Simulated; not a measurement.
Take SnO in the litharge type structure (space group P4/nmm, No. 129; a = 3.8371 Å, c = 4.7586 Å; layered, stacked along the Cartesian z axis) as the base. Axes: x, y, z lie along a, b, c of the conventional cell.

Structures relaxed with Kohn–Sham DFT with the PBE-D3(BJ) functional, run with PAW and 420 eV plane waves, no SOC.

Base:

Simulated powder pattern, Cu Kα1, λ = 1.54056 Å (kinematic, ideal powder, no thermal factors, no anomalous dispersion; the 10 strongest lines at most, above 2 %, up to 2θ = 90°):

```csv
2θ (°),I/Imax (%),hkl
29.89,100,(101)
32.99,28,(110)
37.78,9.8,(002)
47.34,18,(200)
51.01,28,(112)
57.00,31,(211)
62.10,9.4,(202)
63.40,11,(103)
77.16,6.3,(301)
82.80,10,(213)
```

The change: strain tensor (xx, yy, zz, yz, xz, xy) = (−0.36, +3.29, +1.50, −0.91, −1.37, +0.74) %; the atoms relax in the strained cell.

Q: How do the reflections move or split?

A: 
Simulated powder pattern, Cu Kα1, λ = 1.54056 Å (kinematic, ideal powder, no thermal factors, no anomalous dispersion; the 10 strongest lines at most, above 2 %, up to 2θ = 90°):

```tsv
2θ (°)	d (Å)	I/Imax (%)	hkl
28.88	3.089	52	(0 1 -1)
29.38	3.037	100	(1 0 -1)
30.19	2.958	48	(101)
32.28	2.771	29	(110)
32.76	2.732	28	(1 -1 0)
37.21	2.414	19	(002)
45.76	1.981	19	(020)
47.54	1.911	17	(200)
49.23	1.849	14	(1 1 -2)
55.80	1.646	24	(121)
```

The indices refer to the base's conventional cell; one index is shown for lines that coincide. The space group is now P-1 (No. 2).

Stability against distortions was not tested. The final runs are not spin-polarised.
